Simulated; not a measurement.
Consider a 32-atom cell of In(As,Sb) started in the zinc blende structure, site fractions As 0.625, Sb 0.375, short-range order -0.02 in the first shell of the mixed sites (0 is random, a negative value favours unlike neighbours), space group C2 at the end. Its start:

```
CELL_PARAMETERS angstrom
     -6.35665     6.35614     6.35648
      6.35665    -6.35614     6.35648
      6.35656     6.35606    -6.35648
ATOMIC_POSITIONS crystal
  In 0.98394 0.23328 0.73343
  In 0.99863 0.48160 0.48205
  In 0.99985 0.75051 0.26657
  In 0.25071 0.01773 0.74985
  In 0.99910 0.01615 0.00025
  In 0.24900 0.24900 0.50000
  In 0.23368 0.48347 0.25027
  In 0.51857 0.75101 0.76749
  In 0.24924 0.74924 0.00000
  In 0.49955 0.01658 0.51795
  In 0.48353 0.25108 0.23251
  In 0.73320 0.48342 0.74973
  In 0.51590 0.49885 0.99975
  In 0.76645 0.76645 0.50000
  In 0.76788 0.00085 0.25015
  In 0.74948 0.24948 0.00000
  Sb 0.24977 0.48526 0.99527
  Sb 0.25064 0.75469 0.74022
  As 0.24574 0.00488 0.50067
  As 0.50434 0.25030 0.99537
  As 0.24494 0.24519 0.25362
  As 0.49158 0.49132 0.74638
  Sb 0.50040 0.75017 0.50042
  As 0.75493 0.00897 0.00463
  Sb 0.51447 0.01043 0.25978
  As 0.75393 0.24997 0.75867
  Sb 0.74975 0.49998 0.49958
  Sb 0.98999 0.75450 0.00473
  As 0.75121 0.75036 0.24627
  As 0.00409 0.00494 0.75373
  As 0.00421 0.24506 0.49933
  As 0.99131 0.49526 0.24133
```

The mixing enthalpy is taken against the end members in the zinc blende type, relaxed in the same cell and mesh.

Calculation: PBE (plane waves to 420 eV, PAW). Scalar-relativistic, without spin–orbit coupling; with elements this heavy it can move edges by tenths of an eV. Its k-point mesh 3×3×3, Fermi–Dirac width 0.01 eV.

```json
[
 {"end member": "InAs", "weight": "0.625", "volume per atom (Å³)": "29.65", "PBE gap (eV)": "0.00"},
 {"end member": "InSb", "weight": "0.375", "volume per atom (Å³)": "36.43", "PBE gap (eV)": "0.00"}
]
```

Task: Predict the alloy's volume, bond lengths, mixing enthalpy and gap.

Result: 
- volume per atom: 32.06 Å³
- As–In bonds: 2.698 Å on average, from 2.679 to 2.727 (40)
- In–Sb bonds: 2.845 Å on average, from 2.822 to 2.874 (24)
- mixing enthalpy per site of the mixed sublattice: 26 meV
- departure of the mean lattice parameter from Vegard's line: under 0.15 %, inside the noise of the relaxations
- PBE gap over the mesh and listed points off it: closed or nearly so
